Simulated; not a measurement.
**LaB6: La interstitial (started 1.80 Å from the nearest host atom), symmetric start**

The reference is a 14-atom supercell of LaB6 (space group Pm-3m, No. 221; a = 4.153 Å) at its relaxed geometry.

One thing is altered: one La atom is added in an open site, starting 1.80 Å from the nearest host atom, atoms relaxed at fixed cell.

All numbers come from an electronic-structure code, r2SCAN, PAW, cutoff 500 eV, spin-orbit coupling left out. Γ-centred 8×8×8 mesh, Fermi–Dirac width 0.05 eV.

| quantity | base | changed | shift |
|---|---|---|---|
| pressure | 0.0 GPa | 47.9 GPa | +47.9 GPa |
| largest displacement of a host atom from its site in the perfect cell | – | 0.57 Å | – |
| final site of the added atom | – | midway between two host La, which lie closer than most of the 24 B at 2.36–3.85 Å | – |

Final structure:

```yaml
crystal:
  lattice:
    - [4.15253, -4.15253, 0.00000]
    - [0.00000, 4.15253, -4.15253]
    - [0.00000, 4.15253, 4.15253]
  atoms:
    - { symbol: La, position: [0.00554, 0.93191, 0.93746] }
    - { symbol: La, position: [0.00554, 0.56809, 0.57363] }
    - { symbol: B, position: [0.20393, 0.08287, 0.62106] }
    - { symbol: B, position: [0.20393, 0.61549, 0.08845] }
    - { symbol: B, position: [0.80717, 0.41708, 0.89008] }
    - { symbol: B, position: [0.80717, 0.88451, 0.42267] }
    - { symbol: B, position: [0.53819, 0.41713, 0.62106] }
    - { symbol: B, position: [0.47296, 0.88451, 0.08845] }
    - { symbol: B, position: [0.47300, 0.08292, 0.89008] }
    - { symbol: B, position: [0.53816, 0.61549, 0.42267] }
    - { symbol: B, position: [0.50552, 0.10013, 0.60566] }
    - { symbol: B, position: [0.50555, 0.60014, 0.10569] }
    - { symbol: B, position: [0.50552, 0.39987, 0.90539] }
    - { symbol: B, position: [0.50555, 0.89986, 0.40541] }
    - { symbol: La, position: [0.00559, 0.25000, 0.25559] }
```

The cell is small, so the values are those of an ordered compound at a high defect concentration; dilute-limit values will differ. The defect cell started with symmetry Imm2 and relaxed to the higher I4/mmm, so the added atom may sit on a saddle. All final runs are without spin polarisation. The defect cell (3 La and 12 B) has an odd electron count, so a spin-polarised state may lie lower.
